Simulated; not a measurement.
Starting structure for the (10-11) surface of MgB2 in its 1x1 cell (cut with top plane B, bottom plane B), outermost plane spacing 1.42 Å in the ideal cut (one of several cuts of this face), with 2 B a cell over the bulk's ratio.

```
CELL_PARAMETERS angstrom
      3.07641     0.00000     0.00000
     -1.53820     4.41534     0.00000
      0.00000     0.00000    26.00000
ATOMIC_POSITIONS crystal
  B  0.71966 0.43932 0.30933
  B  0.59829 0.19658 0.36381
  Mg 0.31795 0.63590 0.37743
  B  0.03761 0.07522 0.39105
  B  0.91624 0.83248 0.44552
  Mg 0.63590 0.27180 0.45914
  B  0.35556 0.71112 0.47276
  B  0.23419 0.46839 0.52724
  Mg 0.95385 0.90770 0.54086
  B  0.67351 0.34702 0.55448
  B  0.55214 0.10429 0.60895
  Mg 0.27180 0.54360 0.62257
  B  0.99146 0.98292 0.63619
  B  0.87009 0.74019 0.69067
```

Level of theory: PBE (plane waves to 420 eV, PAW).

Set-up: 14 atoms, B10Mg4, 9.9 Å thick at the start (thin: gaps and levels are the slab's own); mesh 13x9x1; 0.1 eV smearing; dipole correction on; all atoms relaxed; held to the part of the start's symmetry that mesh and held atoms allow; no spin, no spin-orbit, no U.

### Question
Which atoms move most when this structure relaxes, how far, and what energy is gained?

### Answer
the energy falls by 4.30 eV. Moves over a fifth of the largest (Å, atoms counted from 1):

```json
[
 {"atom": "B1", "Δx": "1.54", "Δy": "-1.00", "Δz": "0.66"},
 {"atom": "B14", "Δx": "-1.54", "Δy": "1.00", "Δz": "-0.66"}
]
```

Path of the relaxation:

```tsv
step	E − E_final (eV)	largest force component (eV/Å)
1	4.300	1.436
4	3.554	0.313
7	3.526	0.026
10	3.511	0.625
13	3.147	0.666
16	1.299	1.402
19	0.176	0.595
22	0.000	0.009
```
